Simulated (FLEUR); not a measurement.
A self-consistent single point of W₂C (P-3m1, 3 atoms in the cell) with FLEUR.

Method of the run: LDA (Perdew-Zunger), all-electron FLAPW (FLEUR), scalar-relativistic valence run with FLEUR.

```
W2C
1.0
    3.09829     0.00000     0.00000
   -1.54915     2.68320     0.00000
    0.00000     0.00000     4.72147
W C
2 1
Direct
  0.33333   0.66667   0.74633
  0.66667   0.33333   0.25367
  0.00000   0.00000   0.00000
```

Reference input (self-consistent single point, DFT, PBE, all-electron FLAPW (FLEUR), scalar-relativistic valence): Kmax = 4.5 1/bohr; GmaxXC = 13.5 1/bohr; xcFunctional = pbe; jspins = 1; l_soc = F; mode = hist; fermiSmearingEnergy = 0.00367493 Htr; mesh (inpgen div1-3) = 12 12 7; inpgen gamma flag = true; Gmax = 13.5 1/bohr; numbands = 0; maxIterBroyd = 99. This run's input differs from it in these lines:

```diff
@@ -15,2 +15,3 @@
 &comp jspins=1 /
+&exco xctyp='pz' /
 &kpt div1=12 div2=12 div3=7 gamma=t /
@@ -27,3 +28,3 @@
       <coreElectrons ctail="T" frcor="F" kcrel="0" coretail_lmax="0"/>
-      <xcFunctional name="pbe" relativisticCorrections="F"/>
+      <xcFunctional name="pz" relativisticCorrections="F"/>
       <magnetism jspins="1"/>
```

The program printed (abridged):

```
 Iteration:     1   Distance:      23.27389131 me/bohr^3
 Iteration:     2   Distance:      19.51387246 me/bohr^3
 Iteration:     3   Distance:       8.63413718 me/bohr^3
 Iteration:     4   Distance:       5.85946901 me/bohr^3
 Iteration:     5   Distance:       1.72089927 me/bohr^3
   [... 7 lines left out ...]
 Iteration:    13   Distance:       0.00046536 me/bohr^3
 Iteration:    14   Distance:       0.00011111 me/bohr^3
 Iteration:    15   Distance:       0.00002642 me/bohr^3
 Iteration:    16   Distance:       0.00000312 me/bohr^3
 Reset of history
 Run finished successfully
 Stop message:
   Structural relaxation: new displacements generated

[file out, last iteration]
             iter=     17
[...]
          total density-effective poten   -5.6210731055E+04
          total charge density-energy d   -6.3689755817E+02
 Updated energy parameters for spin:           1
[...]
FERMIE:
          first approx. to ef    (T=0)  :   0.613627 htr   (energy of the highest occ. eigenvalue)
          number of occ. states  (T=0)  :       1801
          first approx. to seigv (T=0)  : -11.709998 htr
          sum of weights of occ. states :  16.008929
          sum of semicore charge        :   0.000000 e
FERHIS:  Fermi-Energy by histogram:
          bandgap                     :   0.000141 htr
   [... lines left out ...]
          charge neutrality (T=0)     :   0.017857    (zero if the highest occ. eigenvalue is "entirely" occupied)
     EF_NEWTON:  Adjust Fermi-Energy by Newton-Method.
 Direct bandgap for spin            1 :    3.2329365992359582E-003  Htr
 ---->    free energy=                    -32351.2868163837 htr
   [... lines left out ...]
      extrapolation for T->0
 ---->    total electron energy=          -32351.2858865951 htr
 ***** TOTAL FORCES ON ATOMS *****
 TOTAL FORCE FOR ATOM TYPE=  1  X=  2.927   Y= -1.690   Z= -2.263
                       FX_TOT= 0.000000 FY_TOT= 0.000000 FZ_TOT= 0.009580
 TOTAL FORCE FOR ATOM TYPE=  2  X=  0.000   Y=  0.000   Z=  0.000
                       FX_TOT= 0.000000 FY_TOT= 0.000000 FZ_TOT= 0.000000
```

The run converged in 16 iterations. FLEUR gives forces in its relaxation mode, with a further iteration, so its stop message speaks of a relaxation. 

The starting cell comes from a database of computed structures (which also holds hypothetical and non-ambient phases and stackings), without a prior relaxation at this level. Its lattice was rescaled by a random factor within 2.5 % of one. Spin-orbit coupling is off. Spin polarisation is off. Values depend on the basis (sphere radii, cutoffs, local orbitals), which need not be converged. The forces are rough at this Gmax, which is only three times Kmax. The log's line on a gap gives a spacing of levels on this mesh, which the program prints for metals too.

Cost on one core of a shared machine: roughly 3 min.
